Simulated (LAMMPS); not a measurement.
System: a symmetric tilt boundary about [001] in Al (fcc), boundary plane (920) of one grain on (9-20) of the other.

Computed with classical force field (static), pair style eam/alloy, file NiAlH_jea.eam.alloy (LAMMPS).

```yaml
boundary energy (lowest found): 0.249 J/m²
excess_volume: 0.52 Å
"Σ": 85
rotation_about_the_axis: 25.06 °
disorientation (full cubic symmetry): 25.06 °
largest_excess_energy_of_an_atom: 0.15 eV
lattice constant at 0 K: 4.050 Å
cost: very roughly 80 core-seconds
```

Potential: file NiAlH_jea.eam.alloy of the LAMMPS distribution; its header cites Moody and Baskes, Modell Sim Mater Sci Eng, 3, 289-307 (1995).

Caution: the potential EAM-type NiAlH_jea.eam.alloy is made for Ni, Ni3Al and hydrogen in them. Caution: only 2 of 60 starts, the best one included, ended within 2% of the lowest energy, so a lower structure may have been missed.
